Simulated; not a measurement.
**S on the 1x1 (111) surface of ScAl3 (cut with top plane 3 Al + Sc), one in a 1x1 cell, started at the site 'hollow Al-Al-Sc over Al at depth 4.9 Å'**

Host crystal: ScAl3, a metal or without a clear band gap (PBE).

Calculation: PBE (plane waves to 420 eV, PAW).

Model: 17-atom slab, 7.4 Å thick at the start under the adsorbate (thin: gaps and levels are the slab's own), 6x6x1 mesh, Fermi-Dirac 0.1 eV, dipole correction, 8 atoms held, the rest relaxed; held to the start's symmetry, so lower structures may exist; no spin, no spin-orbit, no U, no dispersion correction. At the end it is bonded to 2 Al + Sc. In PBE it is, or lies within 0.03 eV of, the lowest of the starts that converged.

```yaml
adsorption energy against ⅛ S8(g): -2.31 eV
work_function_of_the_top_face: 4.79 eV
change_of_the_work_function: 0.55 eV
change_of_the_step_from_the_bottom_to_the_top_vacuum_level_against_the_clean_slab: 0.53 eV
energy_released_by_relaxation: 1.09 eV
height of the binding atom over the mean of the host atoms within 0.3 Å of the top one: 1.679 Å
nearest_host_atoms_of_the_binding_atom: Al at 2.34 Å, Al at 2.34 Å, Sc at 2.48 Å
largest_move_of_a_host_atom: 0.20 Å
caution: the clean host was not checked against rearrangement in a larger or rattled cell
cost: very roughly 2.4 core-minutes
```

A negative adsorption energy means that the adsorbate is more stable on the surface than in its reference.
